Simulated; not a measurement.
Consider the formation energy of the neutral Ag_i in C (graphite, P6₃/mmc). Reaction: 64 C (graphite) + Ag (fcc) → cell A.

Cell A: a supercell of 64 sites of C (graphite, P6₃/mmc) with Ag off the lattice sites (8 C at 2.08–2.43 Å); an odd number of electrons; spin state with PBE: no moments, k-point mesh 3×3×3.
```yaml
crystal:
  lattice:
    - [9.85996, 0.00000, 0.00000]
    - [-4.92998, 8.53898, 0.00000]
    - [0.00000, 0.00000, 6.74078]
  atoms:
    - { symbol: C, position: [0.99831, 0.00262, 0.97490] }
    - { symbol: C, position: [0.08187, 0.16847, 0.98938] }
    - { symbol: C, position: [0.99940, 0.00191, 0.52505] }
    - { symbol: C, position: [0.16634, 0.08487, 0.52090] }
    - { symbol: C, position: [0.99814, 0.25142, 0.99266] }
    - { symbol: C, position: [0.08186, 0.41811, 0.98935] }
    - { symbol: C, position: [0.99956, 0.25087, 0.50737] }
    - { symbol: C, position: [0.16580, 0.33399, 0.50753] }
    - { symbol: C, position: [0.99832, 0.50039, 0.97480] }
    - { symbol: C, position: [0.08289, 0.66711, 0.96075] }
    - { symbol: C, position: [0.99939, 0.49967, 0.52517] }
    - { symbol: C, position: [0.16634, 0.58366, 0.52092] }
    - { symbol: C, position: [0.99840, 0.75160, 0.94071] }
    - { symbol: C, position: [0.08288, 0.92049, 0.96068] }
    - { symbol: C, position: [0.99931, 0.75069, 0.55921] }
    - { symbol: C, position: [0.16822, 0.83517, 0.53935] }
    - { symbol: C, position: [0.24961, 0.00263, 0.97481] }
    - { symbol: C, position: [0.33190, 0.16846, 0.98934] }
    - { symbol: C, position: [0.25033, 0.00189, 0.52517] }
    - { symbol: C, position: [0.41618, 0.08419, 0.51068] }
    - { symbol: C, position: [0.24849, 0.25170, 0.99237] }
    - { symbol: C, position: [0.33177, 0.41823, 0.99632] }
    - { symbol: C, position: [0.24930, 0.25077, 0.50975] }
    - { symbol: C, position: [0.41601, 0.33399, 0.50758] }
    - { symbol: C, position: [0.24849, 0.50151, 0.99236] }
    - { symbol: C, position: [0.33189, 0.66814, 0.98935] }
    - { symbol: C, position: [0.24930, 0.50070, 0.50970] }
    - { symbol: C, position: [0.41601, 0.58420, 0.50753] }
    - { symbol: C, position: [0.24961, 0.75168, 0.97480] }
    - { symbol: C, position: [0.33258, 0.91865, 0.97903] }
    - { symbol: C, position: [0.25033, 0.75061, 0.52517] }
    - { symbol: C, position: [0.41618, 0.83416, 0.51065] }
    - { symbol: C, position: [0.49848, 0.00159, 0.99026] }
    - { symbol: C, position: [0.58169, 0.16831, 0.99246] }
    - { symbol: C, position: [0.49940, 0.00078, 0.50766] }
    - { symbol: C, position: [0.66595, 0.08405, 0.50370] }
    - { symbol: C, position: [0.49858, 0.25142, 0.99262] }
    - { symbol: C, position: [0.58154, 0.41810, 0.98934] }
    - { symbol: C, position: [0.49913, 0.25087, 0.50741] }
    - { symbol: C, position: [0.66581, 0.33382, 0.51068] }
    - { symbol: C, position: [0.49830, 0.50151, 0.99237] }
    - { symbol: C, position: [0.58153, 0.66813, 0.98938] }
    - { symbol: C, position: [0.49923, 0.50070, 0.50975] }
    - { symbol: C, position: [0.66513, 0.58366, 0.52090] }
    - { symbol: C, position: [0.49858, 0.75186, 0.99266] }
    - { symbol: C, position: [0.58170, 0.91809, 0.99252] }
    - { symbol: C, position: [0.49913, 0.75044, 0.50737] }
    - { symbol: C, position: [0.66580, 0.83415, 0.51062] }
    - { symbol: C, position: [0.74841, 0.00159, 0.99037] }
    - { symbol: C, position: [0.83191, 0.16830, 0.99252] }
    - { symbol: C, position: [0.74921, 0.00079, 0.50763] }
    - { symbol: C, position: [0.91585, 0.08420, 0.51062] }
    - { symbol: C, position: [0.74841, 0.25152, 0.99026] }
    - { symbol: C, position: [0.83135, 0.41742, 0.97903] }
    - { symbol: C, position: [0.74922, 0.25060, 0.50766] }
    - { symbol: C, position: [0.91584, 0.33382, 0.51065] }
    - { symbol: C, position: [0.74737, 0.50039, 0.97481] }
    - { symbol: C, position: [0.82951, 0.66712, 0.96068] }
    - { symbol: C, position: [0.74811, 0.49967, 0.52517] }
    - { symbol: C, position: [0.91483, 0.58178, 0.53935] }
    - { symbol: C, position: [0.74738, 0.75169, 0.97490] }
    - { symbol: C, position: [0.83136, 0.91864, 0.97919] }
    - { symbol: C, position: [0.74809, 0.75060, 0.52505] }
    - { symbol: C, position: [0.91482, 0.83518, 0.53894] }
    - { symbol: Ag, position: [0.99913, 0.75087, 0.25011] }
```

Reference: C (graphite, P6₃/mmc), 64 atoms in the cell, the relaxed perfect crystal repeated, atoms not moved again, k-point mesh 3×3×3 on the run's own vectors.

Reference: Ag (fcc, Fm-3m), 1 atom in the cell, k-point mesh 26×26×26 on the run's own vectors. Conventional cell: a = b = c = 4.0728 Å, α = β = γ = 90.00°.

Computed with an electronic-structure code (plane waves, PAW), the program's default PAW set, cutoff 420 eV, 500 eV for r2SCAN. The structures are at rest with PBE+D3(BJ), within the held lattices; other levels are single points on them. Neutral cells; Fermi-Dirac smearing of at most 0.10 eV in the solids, energies taken to zero width. The lattices are those relaxed with PBE+D3(BJ), so at other levels the solids can be strained, which adds to the spread. Larger cells are relaxed from a start prepared with the learned potential CHGNet, on a coarser mesh till forces fall under 0.03 eV/Å, which some starts already meet. A dispersion term (D3(BJ), or D4 for r2SCAN) was computed beside these levels and is taken off wherever the name lacks it. No zero-point or thermal terms. The structures are the rest points that the relaxations reached, not proven lowest. Values are for these cell sizes. Mesh and cell size may move defect energies by 0.1 eV or more. Cell A has symmetry C2/m within 0.02 Å and got no random move, so less symmetric positions, which may lie lower, weren't tried.

**Question.** Estimate the value that PBE+D3(BJ) returns for this input.

**Answer.** 4.19 eV, for 64 C (graphite) + Ag (fcc) → cell A.

**Question.** How does the value move with the functional?

**Answer.** 
| Functional | value (eV) | less PBE+D3(BJ) |
|---|---|---|
| PBE | 4.11 | -0.08 |
| r2SCAN | 3.94 | -0.25 |

The levels shown span 0.25 eV, from r2SCAN (3.94) to PBE+D3(BJ) (4.19).

The program is an electronic-structure code.
